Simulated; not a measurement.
Start of a relaxation of TiAl (1 0 1) on corundum (0 0 1), one O vacancy in the substrate at each interface (film strained to the substrate, faces as cut), prepared with a machine-learned potential:

```xyz
82
Lattice="8.3290 0.0000 -0.0146 0.0000 4.8088 -0.0011 -0.3903 -0.6066 24.5987" Properties=species:S:1:pos:R:3 pbc="T T T"
Al     4.1744     2.3913     3.1715
Al    -0.1439    -0.0071     3.3821
Al     3.0784    -0.1923     1.0930
Al     6.9903     2.4228     1.3512
Al     5.5330     0.0056     2.9032
Al     1.3854     2.5696     2.9944
Al     2.7729     0.0224     5.0471
Al     6.8929     2.3891     5.0908
O      5.5168     3.1835     2.1139
O      4.1653     0.8494     2.0810
O      0.0330     3.3637     2.1565
O      4.2555     4.0504     4.2578
O      0.1078     1.6640     4.2667
O      6.7948     4.0677     4.3144
O      2.6174     1.6894     4.2077
O      5.5115     1.4633     4.2626
O      1.3354     3.9529     4.2755
O      7.0523     0.7901     2.1658
O      2.8178     3.1425     2.0965
Al     2.7569    -0.0015     7.7547
Al     6.9257     2.3986     7.7648
Al     5.5139    -0.0120     5.5723
Al     1.3689     2.4037     5.6050
Al     4.1471     2.4043     7.2685
Al    -0.0150    -0.0040     7.2982
Al     5.5570     0.0088     9.4495
Al     1.3746     2.4079     9.4569
O      4.0183     0.7367     6.4318
O      8.1983     3.1306     6.4396
O      2.7539     3.3362     6.4370
O      6.9208     0.9299     6.4399
O      2.8772     1.6665     8.6206
O      7.0521     4.0647     8.6171
O      5.4198     1.6680     8.5993
O      1.2574     4.0706     8.6187
O      4.1489     3.8761     8.6150
O     -0.0135     1.4698     8.6367
O      1.4862     0.7412     6.4496
O      5.6480     3.1372     6.4488
Al     5.4909    -0.0534    12.0760
Al     1.3657     2.2204    12.0878
Al     4.1688     2.4049     9.9410
Al    -0.0296    -0.0133    10.0029
Al     2.8622    -0.0206    11.6796
Al     6.9482     2.4688    11.8355
Al     4.0649     2.3655    13.7474
Al    -1.0874     0.6283    14.0116
O      6.8057     0.7576    10.7825
O      2.6282     3.1290    10.7928
O      5.5573     3.3142    10.7806
O      1.3962     0.8516    10.8073
O      5.6546     1.5275    13.0541
O      3.9999     3.9604    12.8644
O     -0.0808     1.7324    12.9817
O      2.7275     1.4136    12.9142
O      6.8349     3.9740    12.9816
O      4.2826     0.7308    10.7577
O      0.1307     3.1355    10.8567
Ti     2.0926     1.6958    16.3976
Ti     4.8607     1.7041    16.2634
Ti     7.6379     1.6591    16.4709
Al     0.6790     4.0909    16.2221
Al     3.4499     4.1159    16.1903
Al     6.2405     4.0885    16.2710
Ti     2.0657     0.1269    18.6076
Ti     4.8429     0.1874    18.5528
Ti     7.6346     0.0920    18.6784
Al     0.6939     2.5421    18.7344
Al     3.4686     2.5871    18.6377
Al     6.2336     2.5600    18.6786
Ti     2.0733     3.4306    21.0649
Ti     4.8661     3.4828    20.9748
Ti     7.6381     3.4013    21.1208
Al     0.7002     0.9906    21.0654
Al     3.4604     1.0521    20.9483
Al     6.2588     1.0182    20.9951
Ti     2.1226     1.9046    23.3762
Ti     4.8971     1.9528    23.2393
Ti     7.6571     1.8772    23.3999
Al     0.7280    -0.5265    23.5163
Al     3.5367    -0.4821    23.2568
Al     6.2722    -0.5017    23.4313
```

Computed with PBE (plane waves to 420 eV, PAW). Scalar-relativistic, without spin–orbit coupling; the runs are not spin-polarised. Its k-point mesh 3×6×1, Fermi–Dirac width 0.05 eV.

Held fixed: cell quantities a, b, gamma; free forces relaxed under 0.04 eV/Å.

Question: What does it relax into, and how much energy is released?

Answer: The energy falls by 2.077 eV, and the end has space group P-1.

```xyz
82
Lattice="8.3290 0.0005 0.0252 0.0001 4.8073 -0.1188 -0.2729 -1.2084 24.5299" Properties=species:S:1:pos:R:3 pbc="T T T"
Al     4.0677     1.9500     3.1422
Al    -0.2223    -0.3610     3.3620
Al     3.8386    -1.1027     1.0848
Al     6.9036     2.0604     1.2838
Al     5.5131    -0.3234     3.0006
Al     1.3500     2.2920     2.9249
Al     2.6971    -0.3095     5.0522
Al     6.8241     2.0664     5.0528
O      5.3606     2.8727     1.9402
O      4.1840     0.3966     2.0423
O     -0.0226     2.9763     2.0038
O      4.1823     3.6966     4.1719
O      0.0557     1.3400     4.1696
O      6.7164     3.7210     4.1937
O      2.5330     1.3320     4.1369
O      5.4311     1.1482     4.2410
O      1.2601     3.6627     4.1219
O      6.9975     0.4631     2.1689
O      2.7822     2.6779     1.9813
Al     2.6385    -0.2605     7.7634
Al     6.8083     2.1311     7.7338
Al     5.4110    -0.3306     5.6116
Al     1.2756     2.0628     5.5501
Al     4.0379     2.1334     7.2123
Al    -0.1213    -0.2829     7.2763
Al     5.4350    -0.2122     9.4533
Al     1.2417     2.2013     9.3705
O      3.9142     0.4457     6.4151
O      8.1025     2.8347     6.3613
O      2.6473     3.0350     6.3358
O      6.8249     0.6291     6.4191
O      2.7437     1.4297     8.5848
O      6.9320     3.8188     8.5310
O      5.2915     1.4181     8.5587
O      1.1330     3.8240     8.5001
O      4.0213     3.6354     8.5270
O     -0.1302     1.2290     8.5852
O      1.3842     0.4402     6.4208
O      5.5545     2.8463     6.3874
Al     5.3329    -0.2198    12.0643
Al     1.1674     1.9721    11.9958
Al     4.0220     2.1979     9.8934
Al    -0.1800    -0.2337     9.9874
Al     2.7396    -0.1825    11.6779
Al     6.7787     2.3144    11.8034
Al     3.9430     2.2036    13.6625
Al    -1.3213     0.5594    13.9547
O      6.6637     0.5680    10.7740
O      2.4615     2.9240    10.7512
O      5.4151     3.1162    10.7050
O      1.2573     0.6011    10.7991
O      5.4855     1.3915    13.0058
O      3.8489     3.8012    12.7777
O     -0.2652     1.5855    12.9385
O      2.5404     1.2881    12.9170
O      6.6622     3.8676    12.9040
O      4.1298     0.5434    10.7529
O     -0.0156     2.9320    10.7838
Ti     2.5371     1.4680    16.2006
Ti     5.2911     1.4662    16.3397
Ti     8.0649     1.4275    16.4200
Al     1.1099     3.8371    16.0158
Al     3.9175     3.8808    15.9780
Al     6.7012     3.7958    16.1185
Ti     2.5183    -0.1068    18.5154
Ti     5.2855    -0.1777    18.5637
Ti     8.0652    -0.1563    18.6572
Al     1.1365     2.2856    18.5562
Al     3.8947     2.2851    18.5416
Al     6.6713     2.2595    18.6272
Ti     2.5078     3.2081    20.8198
Ti     5.2873     3.2296    20.9127
Ti     8.0541     3.1585    20.9619
Al     1.1073     0.7656    20.8965
Al     3.9014     0.7924    20.8499
Al     6.6779     0.7666    20.9354
Ti     2.5078     1.6257    23.0576
Ti     5.2817     1.5871    23.1366
Ti     8.0360     1.5855    23.2760
Al     1.1340    -0.7848    23.4356
Al     3.8724    -0.7427    23.3570
Al     6.6557    -0.8277    23.4988
```
